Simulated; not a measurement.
# BN, response to strain

Consider BN in the wurtzite structure (space group P6_3mc, No. 186; a = 2.5410 Å, c = 4.2033 Å). Axes: x lies along a and z along c of the hexagonal cell.

Strains are applied to the cell and any free atomic positions relax.

Method: PBEsol (plane waves to 420 eV, PAW, no spin-orbit coupling).

Candidates:
(a) uniaxial strain ε_zz = +2.40 %
(b) uniaxial strain ε_zz = +1.20 %
(c) uniaxial strain ε_zz = +0.60 %

Notes on the quantities. energy relative to the base: free energy F.

**Question.** Order them by energy relative to the base, highest first.

**Answer.** (a) uniaxial strain ε_zz = +2.40 % (+10 meV/atom), (b) uniaxial strain ε_zz = +1.20 % (+2.7 meV/atom), (c) uniaxial strain ε_zz = +0.60 % (+0.7 meV/atom)

Whether these cells are dynamically stable was not tested.

The program is an electronic-structure code.
